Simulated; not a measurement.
The reference is GaCuSe$_{2}$ in the chalcopyrite structure (space group I-42d, No. 122; a = 5.672 Å, c = 11.263 Å). Axes: x, y, z lie along a, b, c of the conventional cell.

All numbers come from PBE (PAW, no spin-orbit coupling).

Base values:

```
Item                             Value
-----------------------------  -------
Pressure                       0.0 GPa
Band gap                          zero
Shortest interatomic distance  2.430 Å
```

Now apply this change: a pure shear with ε_xz = ε_zx = 0.0160, atoms relaxed at fixed cell.

Question: How does this affect the largest internal atomic displacement, pressure, band gap, energy relative to the base and shortest interatomic distance?

Answer: The largest internal atomic displacement is 0.025 Å; the pressure (mean of the normal stresses, compression positive) stays 0.0 GPa; the band gap is still zero; the energy goes up by 2.8 meV/atom; the shortest interatomic distance falls by 0.0045 Å, from 2.430 Å to 2.425 Å.

The cells carry an imposed strain or load. Whether these cells are dynamically stable was not tested. The final runs are not spin-polarised. Gaps under 0.05 eV, about the width of the smearing, are given as zero. The zero or small gap of GaCuSe2 can change with the level of theory.
